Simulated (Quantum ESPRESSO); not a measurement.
A working Quantum ESPRESSO input for Sn₂GeTe₃ (Pm, 24 atoms in the cell) (DFT, PBEsol, plane waves, GBRV 1.5 ultrasoft (PBESOL) pseudopotentials):

```fortran
&control
   calculation = 'scf',
   prefix = 'run',
   outdir = './out',
   pseudo_dir = './',
   tprnfor = .true.,
   tstress = .true.,
/
&system
   ibrav = 0,
   nat = 24,
   ntyp = 3,
   ecutwfc = 50,
   ecutrho = 250,
   occupations = 'smearing',
   smearing = 'fermi-dirac',
   degauss = 0.000734986,
/
&electrons
   conv_thr = 1.0e-11,
/
ATOMIC_SPECIES
Sn   118.7100  sn_pbesol_v1.4.uspp.F.UPF
Ge    72.6300  ge_pbesol_v1.4.uspp.F.UPF
Te   127.6000  te_pbesol_v1.uspp.F.UPF
ATOMIC_POSITIONS crystal
Sn    0.11667000    0.00000000    0.36459000
Sn    0.11687000    0.00000000    0.70020000
Sn    0.38558000    0.50000000    0.19802000
Sn    0.38602000    0.50000000    0.53261000
Sn    0.38335000    0.50000000    0.86648000
Sn    0.88275000    0.50000000    0.29995000
Sn    0.88269000    0.50000000    0.63404000
Sn    0.88367000    0.50000000    0.96759000
Ge    0.62673000    0.00000000    0.12774000
Ge    0.62653000    0.00000000    0.46084000
Ge    0.62627000    0.00000000    0.79436000
Ge    0.12868000    0.00000000    0.03614000
Te    0.85011000    0.00000000    0.15990000
Te    0.84941000    0.00000000    0.49397000
Te    0.84939000    0.00000000    0.82758000
Te    0.35789000    0.00000000    0.33864000
Te    0.35887000    0.00000000    0.67332000
Te    0.35260000    0.00000000    0.00799000
Te    0.13974000    0.50000000    0.16253000
Te    0.14003000    0.50000000    0.50509000
Te    0.13827000    0.50000000    0.84182000
Te    0.63973000    0.50000000    0.33554000
Te    0.63935000    0.50000000    0.66884000
Te    0.63877000    0.50000000    0.00223000
K_POINTS automatic
1 3 1  1 1 1
CELL_PARAMETERS angstrom
  12.28865000     0.00000000     0.00000000
   0.00000000     4.38502000     0.00000000
  -0.06382000     0.00000000    14.33398800
```

The run converged in 32 iterations: free energy E − TS -33220.2992 eV; top of the valence band (on the code's own zero) 6.08 eV; gap on the k-point mesh 1.59 eV; pressure -3.54 GPa; largest force (vector length) 0.314 eV/Å. Each of these slips is then made, one at a time:

(1)
```diff
-   degauss = 0.000734986,
+   degauss = 0.01,
```

(2)
```diff
-   smearing = 'fermi-dirac',
+   smearing = fermi-dirac,
```

**Question.** What happens in each case?

**Answer.** 
(1) An energy in the wrong unit. The run converged in 33 iterations, and against the sound input the free energy hardly moves (within 1 meV/atom), the pressure stays at -3.54 GPa, the largest force stays at 0.314 eV/Å and the gap on the mesh moves little (1.588 to 1.589 eV). The full log also holds: “c_bands:  1 eigenvalues not converged”.

(2) A string without quotes in a namelist. The program stopped before any SCF iteration.
```
Error in routine  read_namelists (1):
bad line in namelist &system: "   degauss = 0.000734986," (error could be in the previous line)
```

The starting cell comes from a database of computed structures (which also holds hypothetical and non-ambient phases and stackings), without a prior relaxation at this level. Spin-orbit coupling is off. In the base run, with a pressure of about -4 GPa the cell is away from its equilibrium volume at this level. The shifted mesh does not hold Γ, so a gap read on it misses any band edge there.

Left out of this page: 4 runs of the series outside the window shown, repeating another row's setting, or not comparable.
